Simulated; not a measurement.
Cell and atoms of amorphous C₁₀₀: The frame is taken from the quench, at a set temperature of 300 K (mean kinetic temperature of the stretch 466 K), run with the CHGNet potential and a short-range wall. The volume is set by the preparation, not predicted. It is a model cell: composition and starting density were chosen by hand, and all elements were melted together. Levels lie close to the Fermi energy in this frame, and no moments were tried. The stretch lasted under a few ps.

```
C
1.0
    9.53601     0.00000     0.00000
    0.00000     9.53601     0.00000
    0.00000     0.00000     9.53601
C
100
Direct
  0.29531   0.43737   0.19151
  0.20364   0.97400   0.16374
  0.69761   0.05531   0.31660
  0.83184   0.88037   0.54753
  0.69625   0.81396   0.54239
  0.43748   0.98700   0.84187
  0.31964   0.02451   0.07672
  0.76484   0.30082   0.04872
  0.43372   0.10035   0.12749
  0.89229   0.90371   0.23515
  0.00170   0.41056   0.46950
  0.24747   0.83286   0.93678
  0.55720   0.12419   0.03718
  0.55470   0.13056   0.60816
  0.96383   0.76510   0.21989
  0.22923   0.31427   0.24511
  0.02612   0.46490   0.07198
  0.94481   0.82404   0.62673
  0.68219   0.51419   0.17884
  0.73553   0.91462   0.25871
  0.88430   0.57769   0.67739
  0.22790   0.75719   0.05874
  0.84413   0.23811   0.41828
  0.14550   0.69879   0.39266
  0.51034   0.74789   0.27941
  0.82832   0.34440   0.79318
  0.40394   0.17661   0.38854
  0.29043   0.26822   0.38135
  0.57346   0.45088   0.25360
  0.67819   0.09608   0.81973
  0.59777   0.59375   0.67919
  0.45105   0.66136   0.16830
  0.72650   0.67044   0.17409
  0.76860   0.35540   0.38377
  0.17146   0.04204   0.85774
  0.12998   0.93141   0.75632
  0.80645   0.04923   0.86350
  0.04248   0.93673   0.64329
  0.96097   0.02191   0.24790
  0.36367   0.27611   0.60514
  0.92051   0.44082   0.73189
  0.08311   0.67702   0.78810
  0.01444   0.04666   0.54128
  0.18540   0.50345   0.10379
  0.46278   0.65396   0.89976
  0.52509   0.68329   0.02851
  0.92682   0.13290   0.89764
  0.15795   0.80557   0.82447
  0.22252   0.28579   0.52685
  0.33617   0.50373   0.66949
  0.24375   0.62122   0.03097
  0.58084   0.43120   0.69557
  0.24622   0.66645   0.49251
  0.96256   0.69568   0.70024
  0.24920   0.53530   0.54982
  0.47976   0.15083   0.26436
  0.78047   0.44170   0.10981
  0.55070   0.06700   0.90446
  0.81793   0.57090   0.54526
  0.64717   0.18631   0.70482
  0.10628   0.76202   0.28286
  0.06967   0.11473   0.92901
  0.13375   0.42389   0.55705
  0.45336   0.92588   0.71144
  0.14229   0.21757   0.16553
  0.66161   0.79102   0.24558
  0.98668   0.27000   0.46784
  0.30638   0.98225   0.93648
  0.70069   0.66268   0.56856
  0.13237   0.53794   0.79422
  0.62277   0.18638   0.25432
  0.08614   0.17892   0.51736
  0.06652   0.43853   0.71374
  0.64251   0.33036   0.31559
  0.09913   0.07603   0.21668
  0.45788   0.19325   0.52673
  0.79218   0.90589   0.90087
  0.85433   0.47316   0.44848
  0.42270   0.77560   0.67395
  0.18854   0.83200   0.17719
  0.01385   0.34092   0.00930
  0.90181   0.52873   0.11182
  0.53166   0.98032   0.60324
  0.66600   0.70412   0.03128
  0.37730   0.74384   0.52296
  0.88453   0.28456   0.93595
  0.57279   0.87898   0.49681
  0.69008   0.32756   0.71683
  0.27640   0.53758   0.80636
  0.43476   0.39508   0.66124
  0.66297   0.20622   0.09269
  0.33221   0.58654   0.91861
  0.88363   0.01127   0.49332
  0.50936   0.67948   0.75421
  0.80402   0.10222   0.40009
  0.10652   0.23382   0.02462
  0.46379   0.78918   0.41851
  0.87582   0.66283   0.18507
  0.42414   0.51381   0.22316
  0.73242   0.80224   0.95565
```

These are PBE-D3(BJ), scalar-relativistic without spin-orbit coupling (plane waves to 420 eV, PAW) values and carry that method's errors. Sampling: one k-point at (1/4, 1/4, 1/4); Fermi-Dirac width 0.05 eV; no spin polarisation. One k-point is coarse where levels lie close to the Fermi energy, as here: forces can move by some tenths of an eV/Å on a denser mesh.

What static pressure (without the ions' kinetic part) does the frame have on this sampling and cutoff?

8.92 GPa

List the forces that the calculation returns.


```json
[
 {"atom": "C1", "Fx": "-3.21", "Fy": "0.98", "Fz": "-1.66"},
 {"atom": "C2", "Fx": "-1.07", "Fy": "2.43", "Fz": "1.72"},
 {"atom": "C3", "Fx": "-0.89", "Fy": "-0.23", "Fz": "-0.98"},
 {"atom": "C4", "Fx": "-0.29", "Fy": "-0.33", "Fz": "0.08"},
 {"atom": "C5", "Fx": "2.87", "Fy": "-1.32", "Fz": "-0.90"},
 {"atom": "C6", "Fx": "0.50", "Fy": "2.50", "Fz": "3.60"},
 {"atom": "C7", "Fx": "0.01", "Fy": "1.07", "Fz": "2.44"},
 {"atom": "C8", "Fx": "1.68", "Fy": "1.28", "Fz": "-0.14"},
 {"atom": "C9", "Fx": "1.63", "Fy": "0.43", "Fz": "1.53"},
 {"atom": "C10", "Fx": "-2.05", "Fy": "-3.12", "Fz": "0.08"},
 {"atom": "C11", "Fx": "-0.69", "Fy": "1.69", "Fz": "0.13"},
 {"atom": "C12", "Fx": "0.17", "Fy": "1.35", "Fz": "-1.10"},
 {"atom": "C13", "Fx": "-1.99", "Fy": "-0.93", "Fz": "-1.08"},
 {"atom": "C14", "Fx": "3.32", "Fy": "-0.86", "Fz": "0.38"},
 {"atom": "C15", "Fx": "-1.26", "Fy": "3.01", "Fz": "2.05"},
 {"atom": "C16", "Fx": "0.32", "Fy": "-3.15", "Fz": "0.87"},
 {"atom": "C17", "Fx": "2.62", "Fy": "2.90", "Fz": "2.64"},
 {"atom": "C18", "Fx": "0.50", "Fy": "-0.35", "Fz": "0.51"},
 {"atom": "C19", "Fx": "-1.56", "Fy": "2.78", "Fz": "2.31"},
 {"atom": "C20", "Fx": "0.58", "Fy": "-0.46", "Fz": "-0.40"},
 {"atom": "C21", "Fx": "0.33", "Fy": "-0.47", "Fz": "-1.52"},
 {"atom": "C22", "Fx": "0.77", "Fy": "1.40", "Fz": "0.56"},
 {"atom": "C23", "Fx": "2.28", "Fy": "0.76", "Fz": "0.63"},
 {"atom": "C24", "Fx": "1.03", "Fy": "-0.89", "Fz": "2.64"},
 {"atom": "C25", "Fx": "0.69", "Fy": "1.24", "Fz": "-0.90"},
 {"atom": "C26", "Fx": "0.57", "Fy": "1.87", "Fz": "-1.02"},
 {"atom": "C27", "Fx": "-0.40", "Fy": "1.21", "Fz": "-0.18"},
 {"atom": "C28", "Fx": "-2.60", "Fy": "-1.11", "Fz": "-0.78"},
 {"atom": "C29", "Fx": "-3.77", "Fy": "0.79", "Fz": "-0.33"},
 {"atom": "C30", "Fx": "-1.36", "Fy": "0.07", "Fz": "0.04"},
 {"atom": "C31", "Fx": "2.68", "Fy": "-1.47", "Fz": "-2.44"},
 {"atom": "C32", "Fx": "1.46", "Fy": "-0.59", "Fz": "1.26"},
 {"atom": "C33", "Fx": "-1.03", "Fy": "0.43", "Fz": "0.15"},
 {"atom": "C34", "Fx": "0.53", "Fy": "1.03", "Fz": "0.80"},
 {"atom": "C35", "Fx": "0.36", "Fy": "-1.30", "Fz": "-0.40"},
 {"atom": "C36", "Fx": "-0.06", "Fy": "1.72", "Fz": "0.13"},
 {"atom": "C37", "Fx": "2.71", "Fy": "-1.71", "Fz": "1.22"},
 {"atom": "C38", "Fx": "1.20", "Fy": "-0.09", "Fz": "-0.60"},
 {"atom": "C39", "Fx": "3.86", "Fy": "4.39", "Fz": "-0.79"},
 {"atom": "C40", "Fx": "0.38", "Fy": "1.26", "Fz": "0.67"},
 {"atom": "C41", "Fx": "-1.40", "Fy": "-0.71", "Fz": "1.08"},
 {"atom": "C42", "Fx": "-0.88", "Fy": "2.03", "Fz": "0.44"},
 {"atom": "C43", "Fx": "2.75", "Fy": "0.36", "Fz": "2.56"},
 {"atom": "C44", "Fx": "0.15", "Fy": "0.49", "Fz": "1.01"},
 {"atom": "C45", "Fx": "0.24", "Fy": "0.35", "Fz": "0.95"},
 {"atom": "C46", "Fx": "-1.70", "Fy": "-1.09", "Fz": "-0.05"},
 {"atom": "C47", "Fx": "-1.77", "Fy": "0.67", "Fz": "-0.31"},
 {"atom": "C48", "Fx": "-0.20", "Fy": "-2.43", "Fz": "0.01"},
 {"atom": "C49", "Fx": "-1.05", "Fy": "-0.79", "Fz": "0.39"},
 {"atom": "C50", "Fx": "0.00", "Fy": "2.03", "Fz": "2.27"},
 {"atom": "C51", "Fx": "-0.95", "Fy": "-3.29", "Fz": "1.79"},
 {"atom": "C52", "Fx": "1.24", "Fy": "1.04", "Fz": "-1.09"},
 {"atom": "C53", "Fx": "0.58", "Fy": "-1.36", "Fz": "-0.54"},
 {"atom": "C54", "Fx": "0.88", "Fy": "1.76", "Fz": "1.23"},
 {"atom": "C55", "Fx": "-2.51", "Fy": "-0.72", "Fz": "0.85"},
 {"atom": "C56", "Fx": "-3.16", "Fy": "-2.53", "Fz": "-2.53"},
 {"atom": "C57", "Fx": "0.62", "Fy": "-2.23", "Fz": "-1.34"},
 {"atom": "C58", "Fx": "-0.22", "Fy": "-1.48", "Fz": "-3.29"},
 {"atom": "C59", "Fx": "-1.90", "Fy": "0.83", "Fz": "-0.97"},
 {"atom": "C60", "Fx": "-0.39", "Fy": "0.39", "Fz": "-0.03"},
 {"atom": "C61", "Fx": "-2.08", "Fy": "0.59", "Fz": "-2.96"},
 {"atom": "C62", "Fx": "0.59", "Fy": "1.31", "Fz": "-0.25"},
 {"atom": "C63", "Fx": "1.25", "Fy": "0.78", "Fz": "-0.20"},
 {"atom": "C64", "Fx": "-0.79", "Fy": "-1.79", "Fz": "-1.06"},
 {"atom": "C65", "Fx": "2.83", "Fy": "1.30", "Fz": "3.43"},
 {"atom": "C66", "Fx": "-2.65", "Fy": "0.04", "Fz": "0.94"},
 {"atom": "C67", "Fx": "-3.17", "Fy": "-0.94", "Fz": "-2.01"},
 {"atom": "C68", "Fx": "-0.35", "Fy": "-1.30", "Fz": "-3.48"},
 {"atom": "C69", "Fx": "-3.58", "Fy": "-1.63", "Fz": "2.22"},
 {"atom": "C70", "Fx": "-1.38", "Fy": "1.96", "Fz": "0.28"},
 {"atom": "C71", "Fx": "1.76", "Fy": "0.89", "Fz": "-0.20"},
 {"atom": "C72", "Fx": "0.08", "Fy": "-0.90", "Fz": "0.91"},
 {"atom": "C73", "Fx": "0.91", "Fy": "-1.68", "Fz": "-0.29"},
 {"atom": "C74", "Fx": "-0.03", "Fy": "0.12", "Fz": "0.79"},
 {"atom": "C75", "Fx": "-0.19", "Fy": "-1.88", "Fz": "0.19"},
 {"atom": "C76", "Fx": "-1.67", "Fy": "0.15", "Fz": "-1.37"},
 {"atom": "C77", "Fx": "-0.05", "Fy": "-0.59", "Fz": "0.97"},
 {"atom": "C78", "Fx": "2.09", "Fy": "-0.89", "Fz": "-0.41"},
 {"atom": "C79", "Fx": "0.38", "Fy": "1.16", "Fz": "-0.70"},
 {"atom": "C80", "Fx": "0.74", "Fy": "-0.01", "Fz": "-0.61"},
 {"atom": "C81", "Fx": "-1.41", "Fy": "-1.66", "Fz": "-3.31"},
 {"atom": "C82", "Fx": "2.59", "Fy": "0.88", "Fz": "0.69"},
 {"atom": "C83", "Fx": "-0.66", "Fy": "0.54", "Fz": "0.34"},
 {"atom": "C84", "Fx": "1.61", "Fy": "1.72", "Fz": "0.37"},
 {"atom": "C85", "Fx": "-0.86", "Fy": "0.80", "Fz": "0.69"},
 {"atom": "C86", "Fx": "-1.52", "Fy": "-1.96", "Fz": "-1.02"},
 {"atom": "C87", "Fx": "-0.78", "Fy": "0.02", "Fz": "-0.67"},
 {"atom": "C88", "Fx": "-1.00", "Fy": "1.24", "Fz": "1.77"},
 {"atom": "C89", "Fx": "-0.25", "Fy": "-3.80", "Fz": "-5.60"},
 {"atom": "C90", "Fx": "1.07", "Fy": "-1.00", "Fz": "0.37"},
 {"atom": "C91", "Fx": "-0.48", "Fy": "-0.21", "Fz": "1.64"},
 {"atom": "C92", "Fx": "2.83", "Fy": "1.82", "Fz": "1.58"},
 {"atom": "C93", "Fx": "-2.87", "Fy": "0.00", "Fz": "-0.94"},
 {"atom": "C94", "Fx": "-2.43", "Fy": "-0.12", "Fz": "-0.25"},
 {"atom": "C95", "Fx": "2.39", "Fy": "-1.75", "Fz": "0.98"},
 {"atom": "C96", "Fx": "-0.16", "Fy": "-1.44", "Fz": "-0.71"},
 {"atom": "C97", "Fx": "2.03", "Fy": "0.76", "Fz": "0.35"},
 {"atom": "C98", "Fx": "1.18", "Fy": "-3.92", "Fz": "-2.92"},
 {"atom": "C99", "Fx": "1.49", "Fy": "-1.83", "Fz": "-0.89"},
 {"atom": "C100", "Fx": "1.37", "Fy": "1.74", "Fz": "-2.29"}
]
```
(forces in eV/Å)
